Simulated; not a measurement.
Pb interstitial in orthorhombic CsPbBr3 (start: void with 3Br1Pb nearest; 80-site cell, 1×2×1 shifted sampling). All values below come from PBE without spin-orbit coupling, PAW (plane waves to 420 eV). That coupling would lower the Pb 6p conduction band strongly and narrow the gap, and can shift the defect's levels. Total energies of the localised charge states, counted from that of charge +2, and their image corrections (point charge with alignment); the host's valence-band maximum lies at 2.748 eV on the cells' energy zero and its gap is 2.13 eV.

```
charge         moment (μB)  E − E(first) (eV)  correction (eV)
------  ------------------  -----------------  ---------------
+2      not spin-polarised              0.000            0.466
+1                     1.0              4.854            0.190
0       not spin-polarised              9.002            0.000
```

**Question.** Derive the transition levels above the valence-band maximum and say which of them are thermodynamic.

**Answer.** A level is the Fermi energy at which two charges have equal formation energy: ε(q/q′) = [E(q′) + corr(q′) − E(q) − corr(q)] / (q − q′) − E_VBM.
ε(+2/+1) = [(4.854 + 0.190) − (0.000 + 0.466)] / 1 − 2.748 = 1.83 eV
ε(+1/0) = [(9.002 + 0.000) − (4.854 + 0.190)] / 1 − 2.748 = 1.21 eV
Charge +1 lies above the lower envelope where its neighbours cross, so the level that counts is ε(+2/0) = [(9.002 + 0.000) − (0.000 + 0.466)] / 2 − 2.748 = 1.52 eV.
Thermodynamic levels at least 0.1 eV inside the gap: (+2/0) at 1.52 eV. They hold to tenths of an eV in this cell. Charges with a result: +2, +1, 0. Others weren't obtained, and one of them could lie lower, also by skipping a charge. The geometries come from one start. Flagged in the runs: a host whose relaxation on this sampling wasn't shown to rest, a strain field that reaches the edge of the cell.
